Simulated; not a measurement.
# Be: response to strain

Base system: Be in the hcp (Mg type) structure (space group P6_3/mmc, No. 194; a = 2.255 Å, c = 3.558 Å; relaxed with 0.1 eV smearing).

Strains are applied to the cell and any free atomic positions relax.

All numbers come from PBEsol, scalar-relativistic without spin-orbit coupling.

Notes on the quantities. energy relative to the base: free energy F.

```tsv
isotropic strain (%)	energy relative to the base (meV/atom)
-2.5	18.1
-1.5	6.4
-0.5	?
0	0.0
0.5	0.7
1	2.7
1.5	6.0
2	10.5
2.5	16.2
```

### Question
Fit ΔE = Aε² + Bε³ (ε in %) to the rows shown and predict the withheld row.

### Answer
Least squares on the printed values gives A = 2.75 and B = -0.061 meV/atom (largest residual 0.0 meV/atom); this predicts 0.7 meV/atom, and the run gives 0.7 meV/atom, in agreement.

Stability against distortions was not tested.
